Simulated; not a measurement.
Worked example: self-consistent single point of ZrB2 (P6mm, 3 atoms in the cell) in the unnamed code

Method of the run: PBE (plane waves, PAW; the unnamed code).

This input was run:

Unnamed-code input:
```yaml
crystal:
  lattice:
    - [1.592925, -2.759027, 0.000000]
    - [1.592925, 2.759027, 0.000000]
    - [0.000000, 0.000000, 3.547650]
  atoms:
    - { symbol: Zr, position: [0.000000, 0.000000, 0.014094] }
    - { symbol: B, position: [0.333333, 0.666667, 0.500000] }
    - { symbol: B, position: [0.666667, 0.333333, 0.500000] }
basis:
  ecutwfc: 420.0 eV
kpoints:
  mp_grid: { grid: [12, 12, 9] }
hamiltonian:
  xc: pbe
  pseudopotentials: { kind: paw }
scf:
  occupations: { method: fermi_dirac, width: 0.1 eV }
output:
  forces: true
  eigenvalues: true
  stress: true
```

Output (repeated stretches shortened):

```
WARN the atoms were moved onto the symmetric positions of the space group found under crystal.symmetry.tolerance 1.0e-5 (fractional …
WARN dft: RAYON_NUM_THREADS=1 ignored (pool sized by the plan → 1); use --threads N
Pseudopotentials: kind: paw
Pseudopotential: Zr, paw, valence charge 12
Pseudopotential: B, paw, valence charge 3
Crystal: 3 atoms, lattice volume = 31.183 Å³
Basis set: ecut = 420 eV, 575 PW (Γ), exchange–correlation on 48×48×48 points (8 copies of the dense FFT grid, shifted against one another)
Bands: 13, of which v1, the nominal top of the filled ones, is band 9 counted from 1 (8 counted from 0)
Symmetry: 12 space group operations
Space group: P6mm (ITA 183), of the structure as read, at distance tolerance 3.1e-5 Å
k-points: 95 of 1296 (time reversal used)
Initial density: superposition of atomic densities (neutral atoms: chi_scale 0, normalization atom), corrected by the library's trained network
Initial wavefunctions: pseudopotential atomic-orbital guess
Eigensolver: davidson
Functional: x = pbe(κ = 0.804, μ = 0.2195149727645171), c = pbe(β = 0.06672455060314922)
SCF iter   1: F=—  HF=-4498.708182 eV  |F-HF|=—  |Δ(HF+E_count)|=         —  Δρ=1.62e-3  dr2=6.95e-4  ethr=1.77e-3  ⟨swp⟩=4.8  Hψ=6005  notcnv=0
all-band conjugate gradients solve this SCF's bands
preconditioner: auto → none
SCF iter   2: F=—  HF=-4498.708131 eV  |F-HF|=—  |Δ(HF+E_count)|=   5.14e-5  Δρ=9.73e-4  dr2=3.63e-4  ethr=3.86e-6  ⟨swp⟩=2.3  Hψ=2674  notcnv=0
SCF iter   3: F=—  HF=-4498.708109 eV  |F-HF|=—  |Δ(HF+E_count)|=   2.17e-5  Δρ=4.01e-4  dr2=4.68e-5  ethr=2.01e-6  ⟨swp⟩=2.0  Hψ=1728  notcnv=0
SCF iter   4: F=—  HF=-4498.708088 eV  |F-HF|=—  |Δ(HF+E_count)|=   2.07e-5  Δρ=1.24e-4  dr2=2.81e-6  ethr=2.60e-7  ⟨swp⟩=2.9  Hψ=2100  notcnv=0
SCF iter   5: F=—  HF=-4498.708087 eV  |F-HF|=—  |Δ(HF+E_count)|=   8.14e-7  Δρ=2.50e-5  dr2=3.77e-7  ethr=1.56e-8  ⟨swp⟩=2.0  Hψ=2088  notcnv=0
SCF iter   6: F=—  HF=-4498.708087 eV  |F-HF|=—  |Δ(HF+E_count)|=   7.85e-8  Δρ=2.20e-5  dr2=1.24e-7  ethr=5.56e-10  ⟨swp⟩=5.0  Hψ=5767  notcnv=0
SCF iter   7: F=-4498.708087 eV  HF=-4498.708087 eV  |F-HF|=1.40e-10  |Δ(HF+E_count)|=   4.96e-8  Δρ=1.08e-6  dr2=2.70e-10  ethr=5.56e-10  ⟨swp⟩=4.0  Hψ=3810  notcnv=0
SCF 1 converged in 7 iterations: F = -4498.708087 eV  dr2 = 2.70e-10
SCF converged after 7 iterations
Free energy (F): -4498.708087 eV
Harris-Foulkes:  -4498.708087 eV  (|F-HF|=1.40e-10)
Internal energy: -4498.699925 eV  (E = F + TS)
E sigma→0 (E₀):  -4498.704006 eV
Entropy (-TS):   -0.008162 eV (-2.721 meV/atom)
Fermi energy:    15.594503 eV
--- Per-component energies (eV) ---
  E_band       = -29.447615
  E_kinetic    = 433.962967
  E_local      = -564.279483  (includes V_loc(G=0)·N_el)
  E_nonlocal   = 100.484178
  E_hartree    = 178.210954
  E_xc         = -228.553647
  E_vxc        = -270.819632  (∫ρ·V_xc dr)
  E_paw        = -3110.830432  (= ΣΔE_a)
  E_vpaw       = -85.217229  (= ΣTr[D̂ρ^β])
  E_aug_tail   = 0.000017  (compensation charges beyond the density's cutoff)
  E_ewald      = -1307.694478
  E_smearing   = -0.008162  (= −TS)
  E_closure    = 0.000000  (closes the sum)
  Σ components = -4498.708087   (vs F -4498.708087, Δ=0.00e0)
--- Forces (eV/Å), atoms counted from 1 ---
  atom   1  Zr    -0.00000000     0.00000000    -0.68245161
  atom   2  B      0.00000000    -0.00000000     0.34122542
  atom   3  B     -0.00000000     0.00000000     0.34122542
  max |Σ_I F_I| component: 7.80e-7 eV/Å
--- Stress (GPa, compression-positive) ---
       -2.806276       0.000000       0.000000
        0.000000      -2.806276       0.000000
       -0.000000       0.000000      -1.284257
  P = ⅓ Tr σ = -2.2989 GPa (-22.989 kbar)
  The stress holds the Pulay correction. Without it, at fixed plane waves, as pw.x and ABINIT print it: P = -2.4878 GPa
--- Band table (eV; the first three rows and the last of 95) ---
  k-point 0: bands = ["-33.1060", "-11.2874", "-10.7556", "-10.7556", "2.9032", "12.8283", "12.9444", "12.9444", "13.4142", "18.8567", "18.8567", "19.6828", "19.6828"]
  k-point 1: bands = ["-33.1039", "-11.3292", "-10.7528", "-10.7528", "3.0802", "11.8953", "13.0581", "13.0581", "14.2881", "18.0689", "18.0689", "19.3181", "19.3181"]
  k-point 2: bands = ["-33.0985", "-11.4331", "-10.7455", "-10.7455", "3.5682", "10.6872", "13.3915", "13.3915", "15.3875", "17.0441", "17.0441", "18.4273", "18.4273"]
  k-point 94: bands = ["-32.9668", "-11.3639", "-11.3313", "-11.3313", "6.8989", "6.8989", "10.5902", "12.8904", "12.8904", "19.5541", "21.1744", "21.1744", "22.1377"]
```

The run converged in 7 iterations.

The starting cell has typed, rounded lattice constants, without a prior relaxation at this level. Its lattice was rescaled by up to half a per cent. One atom was moved a little off its site on purpose. The unnamed code's pressure includes its estimate of the finite-basis (Pulay) stress.
